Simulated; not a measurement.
**Thickness series in AlAs**

The parent structure is AlAs in the zinc blende structure (space group F-43m, No. 216; a = 5.728 Å). Axes: x, y, z lie along the cube axes.

Free-standing slabs (2 atom(s) a layer) normal to [110] with 15 Å of vacuum; in-plane cell held at bulk. The atoms were relaxed and kept the symmetry of the bulk cut, so the single layer stays flat: it is an array of separate zigzag Al–As chains, not a bonded sheet.

Computed with PBE/PAW, scalar-relativistic without spin-orbit coupling.

Computed cases, in order: 1 layer; 2 layers; 3 layers; 4 layers; 5 layers; 6 layers; 7 layers.

### Question
Between which two neighbouring cases does the gap turn between direct and indirect?

### Answer
Between 1 layer (0.11 eV, direct at U) and 2 layers (1.94 eV, indirect, Γ → Γ–X (90 % along)). The whole series: 1 layer: 0.11 eV, direct at U; 2 layers: 1.94 eV, indirect, Γ → Γ–X (90 % along); 3 layers: 0.35 eV, indirect, Γ → X; 4 layers: 1.21 eV, indirect, Γ → Γ–X (83 % along); 5 layers: 0.82 eV, indirect, Γ → X; 6 layers: 1.06 eV, indirect, Γ → X; 7 layers: 0.88 eV, indirect, Γ → X.

Stability against distortions was not tested. A zero or small gap of AlAs can be the functional's error rather than a property of the material. k-point labels follow each cell's own Brillouin zone.
